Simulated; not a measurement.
LaN (model structure, started from the HgO type, Fm-3m, No. 225, 6 atoms in the cell) was calculated with r²SCAN+rVV10 (PAW).

The input as run:

Input:
```yaml
crystal:
  lattice:
    - [3.7152122262, -0.0000002558, 0.0]
    - [-1.8576058916, 3.2174682962, 0.0]
    - [0.0, 0.0, 9.1002053463]
  atoms:
    - { symbol: La, position: [0.3333438984, 0.3333438984, 0.5] }
    - { symbol: La, position: [0.6666561016, 0.0, 0.8333333333] }
    - { symbol: La, position: [0.0, 0.6666561016, 0.1666666667] }
    - { symbol: N, position: [0.3333417054, 0.3333417054, 0.0] }
    - { symbol: N, position: [0.6666582946, 0.0, 0.3333333333] }
    - { symbol: N, position: [0.0, 0.6666582946, 0.6666666667] }
basis:
  ecutwfc: 560
  ecutrho_ratio: 4
  xc_grid: 3
kpoints:
  mp_grid: { grid: [12, 12, 4] }
hamiltonian:
  xc: r2scan
  dispersion: rvv10
  pseudopotentials: { kind: paw }
scf:
  occupations: { method: fermi_dirac, width: 0.01 }
output:
  forces: true
  stress: true
  eigenvalues: true
relax:
  f_tol: 0.004
  escape_saddle: false
  max_steps: 80
```

The run printed, among other lines:

```
WARN at least one further symmetry operation maps every atom of the structure, as the run holds it, onto an atom to within 2.11e-5 (fractional), and is not …
WARN output.stress: scf.convergence.dr2_threshold = 1.6e-8 eV (the default of a walk held to its f_tol) is looser than the 6e-10 eV advised for a printed …
Relaxation: its limit of steps is 80 (relax.max_steps)
Crystal: 6 atoms, lattice volume = 108.780 Å³
Basis set: ecut = 560 eV, 3245 PW (Γ), exchange–correlation on 90×90×216 points (27 copies of the dense FFT grid, shifted against one another)
Bands: 30, of which v1, the nominal top of the filled ones, is band 24 counted from 1 (23 counted from 0)
Symmetry: 6 space group operations
Space group: P3121 (ITA 152), of the structure as read, at distance tolerance 4.8e-5 Å
k-points: 69 of 576 (time reversal used)
Functional: x = r2scan, c = r2scan + rvv10(b = 11.95, C = 0.0093); τ floored in thin density (d = 2e-4 eV/Å³)
SCF iter   1: F=—  HF=-19950.425374 eV  |F-HF|=—  |Δ(HF+E_count)|=         —  Δρ=1.30e-2  dr2=3.06e-1  dr2_τ=2.22e-1
SCF iter   2: F=—  HF=-19950.603322 eV  |F-HF|=—  |Δ(HF+E_count)|=   1.78e-1  Δρ=6.65e-3  dr2=2.33e-2  dr2_τ=1.17e-2
  ...
SCF 1 converged in 7 iterations: F = -19950.598540 eV  dr2 = 2.02e-8
Crystal: 6 atoms, lattice volume = 108.780 Å³
Initial density: handed on by an earlier stage of this run
SCF 2 converged in 2 iterations: F = -19950.598540 eV  dr2 = 5.90e-9
relax step   2: F+E_penalty+E_count = -19950.59853979 eV  Δ(F+E_penalty+E_count) = -7.218e-9 eV  max|allowed force component| = 9.501e-5 eV/Å  Δτ_max = 0.0000 Å  (2 SCF iters, accepted)
Crystal: 6 atoms, lattice volume = 108.780 Å³
SCF iter   1: F=—  HF=-19950.598540 eV  |F-HF|=—  |Δ(HF+E_count)|=         —  Δρ=2.75e-6  dr2=5.90e-9  dr2_τ=6.11e-10
SCF iter   2: F=-19950.598540 eV  HF=-19950.598540 eV  |F-HF|=9.64e-10  |Δ(HF+E_count)|=   1.26e-9  Δρ=1.76e-6  dr2=2.76e-9  dr2_τ=1.11e-10
SCF 3 converged in 2 iterations: F = -19950.598540 eV  dr2 = 2.76e-9
SCF converged after 2 iterations
Free energy (F): -19950.598540 eV
Internal energy: -19950.598399 eV  (E = F + TS)
E sigma→0 (E₀):  -19950.598469 eV
Fermi energy:    12.103066 eV
--- Forces (eV/Å), atoms counted from 1 ---
  atom   1  La    -0.00004751    -0.00008229     0.00000000
  atom   2  La     0.00009502    -0.00000000     0.00000000
  atom   3  La    -0.00004751     0.00008229    -0.00000000
  atom   4  N     -0.00003586    -0.00006211    -0.00000000
  atom   5  N      0.00007172    -0.00000000    -0.00000000
  atom   6  N     -0.00003586     0.00006211     0.00000000
--- Stress (GPa, compression-positive) ---
        2.805641      -0.000000       0.000000
        0.000000       2.805641       0.000000
        0.000000       0.000000       2.805500
  P = ⅓ Tr σ = 2.8056 GPa (28.056 kbar)
```

The cell is one volume of an energy–volume scan, off the minimum.

The PAW data were made under PBE.

A model structure was made by putting elements into a prototype or built by hand; here it ended with the formula and space group of a phase in our tables.
